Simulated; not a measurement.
**Pressure series in SrHfO3**

The reference is SrHfO₃ in the cubic perovskite structure (space group Pm-3m, No. 221; a = 4.106 Å).

Cell and atoms are relaxed at each pressure.

Levels (PAW, earlier PAW set): PBEsol (420 eV, no spin-orbit coupling); HSE06 (420 eV, spin-orbit coupling left out); PBEsol+SOC (600 eV, with spin-orbit coupling).

Band gaps by level, all at the geometries relaxed with PBEsol:

```csv
case,PBEsol,HSE06,PBEsol+SOC
base,3.72 eV,5.38 eV,3.64 eV
pressure −2 GPa,3.70 eV,5.36 eV,3.62 eV
pressure −1 GPa,3.71 eV,5.37 eV,3.63 eV
pressure 0.3 GPa,3.73 eV,5.39 eV,3.64 eV
pressure 0.7 GPa,3.73 eV,5.39 eV,3.65 eV
pressure 3 GPa,3.75 eV,5.42 eV,3.67 eV
pressure 5 GPa,3.77 eV,5.44 eV,3.69 eV
pressure 10 GPa,3.81 eV,5.49 eV,3.67 eV
```

Single points use the geometry relaxed with PBEsol. The hybrid gap comes from the SCF mesh plus the semilocal run's edge points and a few special points and is an upper bound. Differences between runs with and without spin-orbit coupling are approximate. With Hf present, leaving out spin-orbit coupling can change the band edges. Load acts through the strain it causes; cell and atoms are relaxed under it. Whether these cells are dynamically stable was not tested. Competing high-pressure phases were not computed. Many cubic perovskites are stable only at high temperature; tilts and polar distortions were not tested.
